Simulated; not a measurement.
Functionals compared on H on the 1x1 (101) surface of tetragonal ZrO2 (a metastable polymorph) (cut with top plane O), one in a 2x1 cell, started at the site 'top O', in the program (plane waves, PAW). The structure was relaxed with PBE; the other rows are single points on it, each with its references at the same level. Cutoff 420 eV (500 eV for r2SCAN). The points keep PBE's geometry, so the relaxation of a polaron and the settling of charge on one site are left out.

Model: 37-atom slab, 7.6 Å thick at the start under the adsorbate (thin: gaps and levels are the slab's own), 3x3x1 mesh, Fermi-Dirac 0.01 eV, dipole correction, 16 atoms held, the rest relaxed; symmetry of the start imposed; spin-polarised, ending with about 1.0 μB a cell; orders that need a larger cell were not tried, no spin-orbit, no U, no dispersion correction. At the end it is bonded to O. In PBE it is, or lies within 0.03 eV of, the lowest of the starts that converged. These notes are the PBE run's. r2SCAN: The program's check for a lower electronic state was not made. Adsorption energies are against ½ H2(g). A negative adsorption energy means that the adsorbate is more stable on the surface than in its reference.

```tsv
functional	adsorption energy (eV)	magnetic moment of the cell (μB)	rough cost of the single point
PBE	0.94	1.00	–
RPBE	(withheld)	1.00	roughly 7 core-minutes
r2SCAN	1.05	1.00	about 11 core-minutes (a rough figure)
```

### Question
Some entries are withheld; supply them.

### Answer

- RPBE, adsorption energy (eV): 1.04

The program is a code for electronic structure.
